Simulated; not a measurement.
Structure of amorphous C₆₀B₆ (periodic cell):

```
BC10
1.0
    8.14497     0.00000     0.00000
    0.00000     8.14497     0.00000
    0.00000     0.00000     8.14497
C B
60 6
Direct
  0.83440   0.25988   0.71579
  0.78369   0.55437   0.64808
  0.24620   0.69782   0.92411
  0.23190   0.79128   0.53888
  0.10988   0.51397   0.17636
  0.73999   0.91382   0.34349
  0.39324   0.80207   0.98689
  0.78934   0.42233   0.76192
  0.57974   0.85088   0.42155
  0.54731   0.87247   0.88662
  0.41880   0.41295   0.37609
  0.33002   0.40824   0.94832
  0.92326   0.51741   0.18572
  0.31087   0.33829   0.63115
  0.90473   0.23580   0.56115
  0.28640   0.50856   0.67298
  0.59727   0.81346   0.60294
  0.88635   0.82305   0.30993
  0.25900   0.91816   0.39692
  0.25116   0.11775   0.01875
  0.95694   0.83255   0.89650
  0.30042   0.31826   0.45870
  0.01191   0.97721   0.66138
  0.18877   0.24463   0.36220
  0.85378   0.16574   0.23240
  0.58787   0.01575   0.00081
  0.76346   0.43739   0.93510
  0.53131   0.11588   0.29413
  0.31857   0.95022   0.08490
  0.81659   0.12049   0.82618
  0.41107   0.57812   0.40962
  0.13066   0.84470   0.67192
  0.83745   0.72317   0.95636
  0.28791   0.53825   0.84236
  0.30062   0.63126   0.54146
  0.99736   0.07375   0.18963
  0.32289   0.23611   0.90093
  0.69506   0.69907   0.69732
  0.12273   0.17805   0.11169
  0.44650   0.99972   0.42858
  0.68413   0.30153   0.01424
  0.91966   0.33968   0.26508
  0.91096   0.98033   0.80134
  0.10966   0.33192   0.21716
  0.83673   0.56351   0.02733
  0.57345   0.36604   0.13268
  0.20082   0.85439   0.21358
  0.51191   0.30225   0.27375
  0.99823   0.08920   0.53853
  0.70067   0.14078   0.95621
  0.11682   0.78442   0.83368
  0.48316   0.03022   0.13321
  0.83657   0.52356   0.48426
  0.71856   0.07782   0.29844
  0.01964   0.90810   0.22732
  0.51395   0.91600   0.71014
  0.68546   0.75153   0.86026
  0.43635   0.67849   0.12595
  0.34213   0.20054   0.72820
  0.88925   0.36508   0.44424
  0.49350   0.71154   0.30601
  0.12556   0.07100   0.40507
  0.42080   0.05073   0.62886
  0.44819   0.49424   0.07397
  0.22509   0.66652   0.13992
  0.88061   0.63627   0.33835
```

These are PBE, scalar-relativistic without spin-orbit coupling (plane waves to 420 eV, PAW) values and carry that method's errors. Neutral PBE cell, which sets pressure and energy: sampling: a 2×2×2 Γ-centred mesh; Fermi-Dirac width 0.05 eV; no spin polarisation.

A CHGNet melt-quench gave the starting glass, which DFT then relaxed. It is the lowest in DFT energy of 2 quenches. It is a model cell: composition and starting density were chosen by hand, and all elements were melted together. No dispersion term was used. Its density started from a set value of 2.41 and ended at 2.41 g/cm³. The quench (nominally 790 K/ps over its main leg) was far faster than any real one, so the model tends to hold more defects than a real film. A cell of this size samples the disorder only roughly. The volume was held where the preparation left it.

### Question
Give the pressure and the spacing of the highest filled and lowest empty levels.

### Answer

The pressure on a 2×2×2 Γ-centred mesh comes out as 3.03 GPa. The largest force and stress component on that mesh (the relaxation ran on one k-point at (1/4, 1/4, 1/4)) is 0.29 eV/Å and 7.5 GPa. The gap on a 2×2×2 Γ-centred mesh (PBE) is within the smearing (under twice its width).

### Question
At PBE and the zone centre, how localised are the states just below and above the Fermi level (participation number: the atoms over which a state spreads)?

### Answer
The highest filled state is spread over 28.0 atoms' worth, largest on C35, with weights by element (charge in smoothed Voronoi cells) C 0.96, B 0.04. The lowest empty state is spread over 19.3 atoms' worth, largest on C5, with weights by element (charge in smoothed Voronoi cells) C 0.88, B 0.12.

The levels at the Fermi energy are partly filled. A closed spacing in one fast-quenched cell at PBE doesn't show the material to be a metal.

Neighbours within C-C 1.80 Å, C-B 1.90 Å, B-B 2.02 Å count as bonded.

A PBE run on the one k-point (1/4, 1/4, 1/4), where a gap of 0.51 eV is open, started with 1 μB on atoms that lack a bond or may hold spare charge lost its moments; other starts weren't tried.
